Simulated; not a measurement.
Subject: the formation energy of V_Al in Al (fcc, Fm-3m). Reaction: 31 Al (fcc) → cell A.

A: a supercell of 32 sites of Al (fcc, Fm-3m) with one empty Al site amid 12 Al; spin state with PBE: run without spin.

The program with PAW potentials; structures come from PBE relaxations, nuclei static, no net charge. The program runs with its default PAW set. Other levels take these structures. The lattices are those relaxed with PBE, so at other levels the solids can be strained, which adds to the spread. Larger cells are relaxed from a start prepared with the learned potential CHGNet, on a coarser mesh till forces fall under 0.03 eV/Å, which some starts already meet. A dispersion term (D3(BJ), or D4 for r2SCAN) was computed beside these levels and is taken off wherever the name lacks it. Mesh and cell size may move defect energies by 0.1 eV or more. Cell A has symmetry Pm-3m and got no random move, so less symmetric positions, which may lie lower, weren't tried.

Measured vacancy formation enthalpy: 0.66 eV (as tabulated in arXiv:2112.11585). It comes from high temperatures and an isolated vacancy, so it sets the scale and ranks no level.

Problem. What do the levels (PBE, LDA, PBEsol, RPBE, r2SCAN) give beside the measured value?

Solution. 
```csv
Method,computed (eV),computed less measured
PBE,0.59,-0.07
LDA,0.73,0.07
PBEsol,0.74,0.08
RPBE,0.54,-0.12
r2SCAN,0.78,0.12
```

The levels span 0.24 eV, from RPBE (0.54) to r2SCAN (0.78).
